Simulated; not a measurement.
Take InAs in the zinc blende structure (space group F-43m, No. 216; a = 6.087 Å) as the base. Axes: x, y, z lie along the cube axes.

Method: PBEsol, PAW, cutoff 420 eV, spin-orbit coupling left out. At this level InAs wrongly comes out without a gap: at Γ the s-like level, the real conduction-band minimum, lies below the p-like top of the valence band. The Γ entries below are therefore p-like levels split off by strain, not the real Γ valley.

Strains are applied to the cell and any free atomic positions relax; under biaxial strain the out-of-plane vector relaxes too.

One change was made to it. Results:

The valley order (the lowest conduction-band minima on the path, energy above the VBM, named in the base's zone) is Γ 0.03 eV; L along [111] 0.58 eV; L along [1-1-1] 0.79 eV; X along [001] 1.43 eV; the pressure (mean of the normal stresses, compression positive) goes from zero to -0.9 GPa; the energy grows by 3.1 meV/atom; the shortest interatomic distance rises by 0.003 Å to 2.639 Å.

Question: What was done to the base?
A) biaxial strain +1.67 %, plane normal [111], relaxed out of plane
B) biaxial strain +0.42 %, plane normal [111], relaxed out of plane
C) biaxial strain +2.08 %, plane normal [111], relaxed out of plane
D) biaxial strain +1.25 %, plane normal [111], relaxed out of plane

Answer: D, biaxial strain +1.25 %, plane normal [111], relaxed out of plane. For comparison, the valley order in the other runs: biaxial strain +1.67 %, plane normal [111], relaxed out of plane gives Γ 0.03 eV; L along [111] 0.50 eV; L along [1-1-1] 0.78 eV; X along [001] 1.40 eV; biaxial strain +2.08 %, plane normal [111], relaxed out of plane gives Γ 0.04 eV; L along [111] 0.43 eV; L along [1-1-1] 0.76 eV; X along [001] 1.38 eV; biaxial strain +0.42 %, plane normal [111], relaxed out of plane gives Γ 0.02 eV; L along [111] 0.76 eV; L along [1-1-1] 0.83 eV; X along [001] 1.48 eV.

Whether these cells are dynamically stable was not tested. All final runs are without spin polarisation.
